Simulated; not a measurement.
K₂PtCl₄ (P4/mmm, No. 123, 7 atoms in the cell; start mp-22934)

These are PBEsol (PAW) values and carry that method's errors.

Numerical settings: plane-wave cutoff 500 eV, 6×6×10 k mesh (along the axes of the cell as run), Fermi–Dirac smearing 0.05 eV, scalar-relativistic PAW data made under PBE.

Cell (relaxed at this level):

```
K2PtCl4
1.0
    6.95722     0.00000     0.00000
    0.00000     6.95722     0.00000
    0.00000     0.00000     4.13016
K Pt Cl
2 1 4
Direct
  0.00000   0.50000   0.50000
  0.50000   0.00000   0.50000
  0.00000   0.00000   0.00000
  0.23330   0.76670   0.00000
  0.76670   0.23330   0.00000
  0.23330   0.23330   0.00000
  0.76670   0.76670   0.00000
```

```yaml
band_gap: 1.86 eV (on the SCF k mesh)
```

Note: the relaxation could not lower the start's symmetry, so the cell can be a saddle point above a distorted one.

Spin–orbit coupling is not included.

Static lattice: no zero-point or thermal effects.

Computing time: very roughly 3 core-minutes.

A start named mp-… is a Materials Project structure, which need not be a measured phase.
